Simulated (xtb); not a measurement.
xtb 6.7.1, GFN1-xTB: Ni(amdMe)(nacnac) (CC1=CC(C)=[N](C)->[Ni]2([N]1C)[N](C)C(C)=[N]->2C), charge 0, multiplicity 3, 38 atoms. The geometry is a generated start, not checked to be a minimum at this level.

| Property | Result |
|---|---|
| method | GFN1-xTB |
| --acc | 1 (default) |
| --etemp (K) | 300 (default) |
| detailed input (--input) | none: ANC optimiser, Lindh (1995) Hessian, microcycle=20, maxdispl=1.0, hlow=0.01 (default) |
| basis functions | 114 |
| valence electrons | 96 |

Charge 0 and multiplicity 3 are set for this test and not shown to be the ground state. GFN-xTB has no spin term: --uhf 2 sets the occupations alone.

The structure is relaxed from this start with --opt LEVEL for the levels crude, sloppy, loose, lax, normal, tight, vtight, extreme, once each. Up to the end of the extreme run atoms move by at most 0.59 Å along an axis.

Q: What is the loosest level that ends within 1 meV of the extreme run, and how many cycles does it take?

A: normal: 40 cycles against 68, ending 0.47 meV above.

```json
[
 {"level": "crude", "cycles": "4", "energy above the extreme run (meV)": "27", "gradient norm (eV/Å)": "0.33"},
 {"level": "sloppy", "cycles": "6", "energy above the extreme run (meV)": "15", "gradient norm (eV/Å)": "0.30"},
 {"level": "loose", "cycles": "8", "energy above the extreme run (meV)": "13", "gradient norm (eV/Å)": "0.12"},
 {"level": "lax", "cycles": "12", "energy above the extreme run (meV)": "9.6", "gradient norm (eV/Å)": "0.084"},
 {"level": "normal", "cycles": "40", "energy above the extreme run (meV)": "0.47", "gradient norm (eV/Å)": "0.031"},
 {"level": "tight", "cycles": "44", "energy above the extreme run (meV)": "0.26", "gradient norm (eV/Å)": "0.0078"},
 {"level": "vtight", "cycles": "59", "energy above the extreme run (meV)": "under 0.01", "gradient norm (eV/Å)": "0.0094"},
 {"level": "extreme", "cycles": "68", "energy above the extreme run (meV)": "—", "gradient norm (eV/Å)": "0.0020"}
]
```
